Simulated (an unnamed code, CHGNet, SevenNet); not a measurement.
How the lattice parameter c of WBr6 (R-3, No. 148; structure not from a measured cell) moves with the method

No measured value is used here.

| level (code) | value (Å) |
|---|---|
| CHGNet 0.3.0 | 20.170 |
| CHGNet-r²SCAN | 18.340 |
| SevenNet-l3i5 | 18.620 |
| LDA (unnamed code) | 16.807 |
| PBEsol (unnamed code) | 17.310 |
| r²SCAN (unnamed code) | 17.897 |
| r²SCAN-D4 (unnamed code) | ? |
| r²SCAN+rVV10 (unnamed code) | ? |

**Question.** Some entries are withheld; supply them.

**Answer.** 
- r²SCAN-D4 (unnamed code), value (Å): 17.639
- r²SCAN+rVV10 (unnamed code), value (Å): 17.476

Density-functional levels without +SOC have no spin–orbit coupling. CHGNet 0.3.0: the cell moved over 20 % in volume from its start. CHGNet 0.3.0, CHGNet-r²SCAN, SevenNet-l3i5, LDA, PBEsol, r²SCAN, r²SCAN-D4, r²SCAN+rVV10: the relaxation could not lower the start's symmetry, so the cell can be a saddle point above a distorted one. The unnamed code's density-functional and Hartree–Fock values are scalar-relativistic unless marked +SOC, with PAW data made under PBE.

Machine-learned potentials (CHGNet 0.3.0, CHGNet-r²SCAN, SevenNet-l3i5) are trained on DFT data: a solid inside that data is no test of them.
